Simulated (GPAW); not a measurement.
**σyy against uniaxial strain in fluorite-structure HfO2 (space group 225): C12 (GPAW, PBE)**

```
CELL_PARAMETERS angstrom
      0.00000     2.54827     2.54827
      2.51005     0.00000     2.54827
      2.51005     2.54827     0.00000
ATOMIC_POSITIONS crystal
  Hf 0.00000 0.00000 0.00000
  O  0.25000 0.25000 0.25000
  O  0.75000 0.75000 0.75000
```

Computed with PBE, GPAW PAW datasets PBE (gpaw-data 1.0.1) (plane waves; GPAW 25.7.0). Settings: mode = pw; ecut = 1040 eV; xc = PBE; kpts = 12 12 12; mesh shift (steps) = 0 0 0; occupations.name = fermi-dirac; occupations.width = 0.01 eV; nbands = -4; convergence.density = 1e-06 e/electron; convergence.energy = 1e-06 eV/electron; convergence.bands = -2; symmetry.symmorphic = false; symmetry.tolerance = 0.0005; maxiter = 120. The cell above is the first row's. The rows stretch one cube axis (x) by the strain ε and hold the other two. Stress is positive in tension. In all rows fractional positions and the k mesh are held.

| ε (%) | σyy (GPa) |
|---|---|
| -1.5 | -1.61 |
| -1.0 | -1.04 |
| -0.5 | -0.50 |
| 0.0 | 0.02 |
| 0.5 | 0.51 |
| 1.0 | 0.98 |
| 1.5 | 1.43 |
| 2.0 | ? |

### Question
Fit σyy against ε with a parabola, and predict the withheld value at ε = 2.0.

### Answer
Least squares gives σyy = 0.018 + 1.0121·ε - 0.0481·ε². Residuals (row less fit): -0.002, 0.002, 0.000, 0.002, -0.002, -0.002, 0.002; standard error 0.002 (degrees of freedom: 4). The slope at ε = 0, 1.0121 GPa per cent, gives C12 ≈ 100 × 1.0121 = 101 GPa, for the static lattice. At the withheld row, σyy = 0.018 + 1.0121 × 2.0 - 0.0481 × 2.0² = 1.850 GPa. The calculation gives 1.86 GPa, 0.010 GPa above the prediction (0.3 % of the range of σyy in the table). The row lies outside the fitted rows, so this is an extrapolation.

Carrying the step between the two nearest rows on in a straight line would have given 1.88, off by 0.02; series whose last step already gives the withheld value aren't shown. The reference cell has the volume at which an earlier scan in this program and functional put its minimum by a fit. This is a high-temperature phase, held here by symmetry. The runs keep the symmetry of the cell, so they don't test it for distortions. The unstrained cell stands at a pressure of -0.02 GPa, and the constants belong to that pressure. By symmetry this strain leaves no force on the atoms; the largest in the rows is 0.000 eV/Å. Spin-orbit coupling is off. Cutoffs and mesh are single choices, not tested for convergence of this quantity. Series with a scatter that would blur these digits, or in which a gap closes, are not shown. Strain series were run only where this level's volume lies within 10 % of a first guess from the measured size.
